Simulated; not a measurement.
Consider BaTiO3 (space group P4mm, No. 99; a = 3.9855 Å, c = 4.2013 Å). Axes: x, y, z lie along a, b, c of the conventional cell.

(Cell as relaxed with PBE.)

Levels (PAW): PBE (420 eV, no spin-orbit coupling); PBEsol (420 eV, no SOC).

Each level relaxes its own structure.

```json
[
 {"base": "volume per atom", "PBE": "13.35 Å³", "PBEsol": "12.65 Å³"},
 {"base": "lattice parameter a", "PBE": "3.985 Å", "PBEsol": "3.955 Å"},
 {"base": "band gap", "PBE": "1.84 eV", "PBEsol": "1.85 eV"}
]
```

Now apply this change: uniaxial strain ε_yy = −2.96 %, all other strain components held at zero; the atoms relax in the strained cell.

| quantity | PBE | PBEsol |
|---|---|---|
| stress (xx, yy, zz, yz, xz, xy; compression positive) | (3.48, 8.76, 2.69, 0.00, 0.00, 0.00) GPa | (3.69, 10.39, 3.15, 0.00, 0.00, 0.00) GPa |
| shortest interatomic distance | 1.818 Å | 1.845 Å |
| energy relative to the base (free energy F) | +10 meV/atom | +12 meV/atom |
| largest internal atomic displacement | 0.027 Å | 0.020 Å |

PBE's shortest interatomic distance lies 0.0276 Å below PBEsol's (1.5 %); PBE's energy relative to the base lies 1.2 meV/atom below PBEsol's; PBE's largest internal atomic displacement lies 0.007 Å above PBEsol's. Neither level is exact; PBEsol is the comparison here, not a measurement.

Stability against distortions was not tested. The final runs are not spin-polarised.
